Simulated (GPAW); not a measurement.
A relaxation of the atoms of rock-salt MgO (2 atoms in the cell; I4mm once one atom is displaced) with GPAW.

Method: PBE, GPAW PAW datasets PBE (gpaw-data 1.0.1) (plane waves; GPAW).

The change in words: one atom moved by 0.15 angstrom; single point → relaxation of the atoms in a fixed cell, with BFGS and fmax = 0.001 eV/Å. Reference geometry:
```yaml
crystal:
  lattice:
    - [0.00000, 2.09869, 2.09869]
    - [2.09869, 0.00000, 2.09869]
    - [2.09869, 2.09869, 0.00000]
  atoms:
    - { symbol: Mg, position: [0.00000, 0.00000, 0.00000] }
    - { symbol: O, position: [0.50000, 0.50000, 0.50000] }
```

Reference input (self-consistent single point, DFT PBE, plane waves, GPAW PAW datasets PBE (gpaw-data 1.0.1)): mode = pw; ecut = 950 eV; xc = PBE; kpts = 8 8 8; mesh shift (steps) = 0 0 0; occupations.name = fermi-dirac; occupations.width = 0.02 eV; nbands = -4; convergence.density = 1e-05 e/electron; convergence.bands = -2; symmetry.symmorphic = false; symmetry.tolerance = 0.0005. This run's input differs from it in these lines:

```diff
@@ -1,2 +1,3 @@
 from ase import Atoms
+from ase.optimize import BFGS
 from ase.units import GPa
@@ -8,3 +9,3 @@
                     [2.098685, 2.098685, 0.000000]],
-              scaled_positions=[[0.000000, 0.000000, 0.000000],
+              scaled_positions=[[0.035737, 0.035737, -0.035737],
                                 [0.500000, 0.500000, 0.500000]],
@@ -24,2 +25,8 @@
 
+opt = BFGS(atoms, logfile='-')
+converged = opt.run(fmax=0.001, steps=40)
+print('Relaxation converged:', converged)
+print('Cell:', atoms.cell.cellpar().round(4))
+print(atoms.get_scaled_positions().round(5))
+
 energy = atoms.get_potential_energy()
```

Output, abridged:

```
     iter     time        total  log10-change:
                         energy   eigst   dens
iter:   1 --:--:--   -13.434141   +1.18
iter:   2 --:--:--   -13.102594   +0.56  -1.02
iter:   3 --:--:--   -12.170070   -0.24  -1.08
iter:   4 --:--:--   -12.343653   -0.52  -1.37
iter:   5 --:--:--   -12.128987   -1.09  -1.48
iter:   6 --:--:--   -12.129425   -2.17  -2.10
iter:   7 --:--:--   -12.135358c  -2.49  -2.53
iter:   8 --:--:--   -12.127918c  -2.04  -2.22
iter:   9 --:--:--   -12.127727c  -3.77  -3.14
iter:  10 --:--:--   -12.127824c  -4.52  -3.27
iter:  11 --:--:--   -12.127740c  -4.62  -3.21
   [... 2 lines left out ...]
iter:  14 --:--:--   -12.127740c  -6.95  -4.57
iter:  15 --:--:--   -12.127740c  -2.45  -4.70
iter:  16 --:--:--   -12.127740c  -3.15  -4.71
iter:  17 --:--:--   -12.127740c  -3.84  -4.86
iter:  18 --:--:--   -12.127740c  -4.40  -5.22c
iter:  19 --:--:--   -12.127740c  -5.11  -5.34c
iter:  20 --:--:--   -12.127740c  -5.97  -5.39c
iter:  21 --:--:--   -12.127740c  -6.74  -5.44c
iter:  22 --:--:--   -12.127740c  -7.40c -5.53c
Converged after 22 iterations.

Dipole moment: (-0.000000, -0.000000, -1.172348) |e|*Ang

Energy contributions relative to reference atoms: (reference = -7490.497190)

Kinetic:        +13.969546
Potential:      -11.757621
External:        +0.000000
XC:             -14.531009
Entropy (-ST):   -0.000000
Local:           +0.191344
SIC:             +0.000000
--------------------------
Free energy:    -12.127740
Extrapolated:   -12.127740

Showing only first 2 kpts
 Kpt  Band  Eigenvalues  Occupancy
  0     6      4.96616    2.00000
  0     7      4.96616    2.00000
  0     8      9.82895    0.00000
  0     9     20.91939    0.00000

  1     6      4.73023    2.00000
  1     7      4.73173    2.00000
  1     8     11.04235    0.00000
  1     9     18.72037    0.00000

Fermi level: 6.33827

Gap: 4.863 eV
Transition (v -> c):
   [... lines left out ...]
Atomic positions and initial magnetic moments
Free energy:    -12.153904
Fermi level: 6.33827
Gap: 4.866 eV
Atomic positions and initial magnetic moments
Free energy:    -12.197025
Fermi level: 6.33827
Gap: 4.871 eV
Atomic positions and initial magnetic moments
Free energy:    -12.198884
   [... lines left out ...]

BFGS:    6 --:--:--      -12.198908        0.000315
Relaxation converged: True
Cell: [ 2.968  2.968  2.968 60.    60.    60.   ]
[[0.01787 0.01787 0.98213]
 [0.51786 0.51786 0.48214]]
Energy (eV): -12.198908
Stress tensor:
    -0.041689     0.000000     0.000000
     0.000000    -0.041689     0.000000
     0.000000     0.000000    -0.041689
Stress (GPa, Voigt): [-6.6793 -6.6793 -6.6793  0.      0.      0.    ]
```

The run converged. GPAW prints stress with tension positive. 

Summary of the result:
* **Free energy E − TS (from the program's reference atoms)**: -12.1989 eV
* **Top of the valence band (on the code's own zero)**: 4.99 eV
* **Gap on the k-point mesh**: 4.87 eV
* **Relaxation steps**: 6

The cell was held fixed, so its stress stays: the negative sign means that the lattice is compressed, at a pressure of about 6.68 GPa.

The starting cell has typed, rounded lattice constants, without a prior relaxation at this level. Its lattice was rescaled by up to half a per cent. For this run, on top of that: one atom moved by 0.15 angstrom. The relaxation brings the atoms back to the rock-salt arrangement, shifted as a whole, with the energy of the undisplaced crystal (-12.1989 eV).

Cost on one core of a shared machine: roughly 70 s.
